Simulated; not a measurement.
Abridged output:

```
Pseudopotential: Bi, paw, valence charge 15
Pseudopotential: Te, paw, valence charge 16
Pseudopotential: Se, paw, valence charge 16
Crystal: 10 atoms, lattice volume = 320.593 Å³
Basis set: ecut = 420 eV, 6277 PW (Γ), exchange–correlation on 144×144×100 points (8 copies of the dense FFT grid, shifted against one another)
Bands: 88, of which v1, the nominal top of the filled ones, is band 78 counted from 1 (77 counted from 0)
Symmetry: 4 space group operations
k-points: 93 of 320
Functional: x = pbe(κ = 0.804, μ = 0.2195149727645171), c = pbe(β = 0.06672455060314922)
SCF iter   1: F=—  HF=-88451.073434 eV  |F-HF|=—  |Δ(HF+E_count)|=         —  Δρ=1.24e-3  dr2=9.28e-3  ethr=1.77e-3  ⟨swp⟩=6.2  Hψ=31083  notcnv=0
SCF iter   2: F=—  HF=-88451.067359 eV  |F-HF|=—  |Δ(HF+E_count)|=   6.07e-3  Δρ=5.90e-4  dr2=1.64e-3  ethr=5.95e-6  ⟨swp⟩=2.8  Hψ=17107  notcnv=0  defer=19
SCF 1 converged in 10 iterations: F = -88451.067580 eV  dr2 = 1.51e-10
SCF converged after 10 iterations
Free energy (F): -88451.067580 eV
Internal energy: -88451.066991 eV  (E = F + TS)
E sigma→0 (E₀):  -88451.067286 eV
Entropy (-TS):   -0.000588 eV (-0.059 meV/atom)
Fermi energy:    9.411032 eV
  E_disp       = -4.311060  (pairwise vdW)
--- Forces (eV/Å), atoms counted from 1 ---
  atom   1  Bi     0.00002148     0.00000000    -0.00006443
  atom   2  Bi    -0.00053664     0.00000000    -0.00030350
  atom   3  Bi     0.00053664     0.00000000     0.00030350
  atom   4  Bi    -0.00002148     0.00000000     0.00006443
  atom   5  Te     0.00000000     0.00000000     0.00000000
  atom   6  Te     0.00000000     0.00000000     0.00000000
  atom   7  Te    -0.00078079     0.00000000    -0.00033080
  atom   8  Se    -0.00051819     0.00000000    -0.00037534
  atom   9  Se     0.00051819     0.00000000     0.00037534
  atom  10  Te     0.00078079     0.00000000     0.00033080
--- Stress (GPa, compression-positive) ---
        0.001479       0.000000      -0.000864
        0.000000       0.001775       0.000000
       -0.000864       0.000000      -0.000229
  P = ⅓ Tr σ = 0.0010 GPa (0.010 kbar)
```

### Question
What was computed, and what are the main results?

### Answer
Bi2Te2Se, 10 atoms in the cell, with the program, PBE-D3(BJ), PAW, cutoff 420 eV, spin-orbit coupling left out. The last SCF converged to F = -88451.067580 eV, or -8845.1068 eV per atom, at a pressure of 0.00 GPa. The total energy compares only with runs of the same code, potentials and settings.

These are small ordered cells, not random alloys; other orderings at the same x differ. Spin-orbit coupling, missing from the scalar runs, can matter with Bi and Te. Whether these cells are dynamically stable was not tested. The cell was made from Bi2Se3 by this change: x(Te) = 0.667, 10 atoms, C2/m.
